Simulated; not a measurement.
This input is the reference run, an 8-atom supercell of Sn (space group I4_1/amd, No. 141) at its relaxed geometry, computed with PBE/PAW, no spin-orbit coupling:

Input:
```yaml
crystal:
  lattice:
    - [-5.947002315, 0, 3.2123042572]
    - [0, 0, 6.4246085144]
    - [0, 5.947002315, -3.2123042572]
  atoms:
    - { symbol: Sn, position: [0, 0.375, 0.5] }
    - { symbol: Sn, position: [0.5, 0.625, 0] }
    - { symbol: Sn, position: [0, 0.875, 0.5] }
    - { symbol: Sn, position: [0.5, 0.125, 0] }
    - { symbol: Sn, position: [0, 0, 0] }
    - { symbol: Sn, position: [0.5, 0.25, 0.5] }
    - { symbol: Sn, position: [0, 0.5, 0] }
    - { symbol: Sn, position: [0.5, 0.75, 0.5] }
basis: { ecutwfc: 420, ecutrho_ratio: 4, xc_grid: 2, fft_grid_basis: typed }
kpoints: { mp_grid: { grid: [7, 7, 7] } }
hamiltonian:
  xc: pbe
  dispersion: none
  pseudopotentials: { kind: paw }
scf: { occupations: { method: fermi_dirac, width: 0.05 }, convergence: { dr2_threshold: 0.0000000008 } }
output: { forces: true, stress: true }
checkpoint: { write: state.ck, write_every: 1000 }
```

### Question
Write the input for this change: one Li atom is added in an open site, starting 2.13 Å from the nearest host atom, atoms relaxed at fixed cell.

### Answer
Input:
```yaml
crystal:
  lattice:
    - [-5.947002315, 0, 3.2123042572]
    - [0, 0, 6.4246085144]
    - [0, 5.947002315, -3.2123042572]
  atoms:
    - { symbol: Sn, position: [0, 0.375, 0.5] }
    - { symbol: Sn, position: [0.5, 0.625, 0] }
    - { symbol: Sn, position: [0, 0.875, 0.5] }
    - { symbol: Sn, position: [0.5, 0.125, 0] }
    - { symbol: Sn, position: [0, 0, 0] }
    - { symbol: Sn, position: [0.5, 0.25, 0.5] }
    - { symbol: Sn, position: [0, 0.5, 0] }
    - { symbol: Sn, position: [0.5, 0.75, 0.5] }
    - { symbol: Li, position: [0.1666666667, 0.0833333333, 0.8333333333] }
basis: { ecutwfc: 420, ecutrho_ratio: 4, xc_grid: 2, fft_grid_basis: typed }
kpoints: { mp_grid: { grid: [7, 7, 7] } }
hamiltonian:
  xc: pbe
  dispersion: none
  pseudopotentials: { kind: paw }
scf: { occupations: { method: fermi_dirac, width: 0.05 }, convergence: { dr2_threshold: 0.0000000009 } }
relax: { f_tol: 0.02, max_steps: 45 }
output: { forces: true, stress: true }
checkpoint: { write: state.ck, write_every: 1000 }
```
This is the input that was run; other choices of cell and start would serve too.

The cell is small, so the values are those of an ordered compound at a high defect concentration; dilute-limit values will differ. The defect started on the symmetric site and kept its symmetry, so it may sit on a saddle. The defect cell is not spin-polarised.
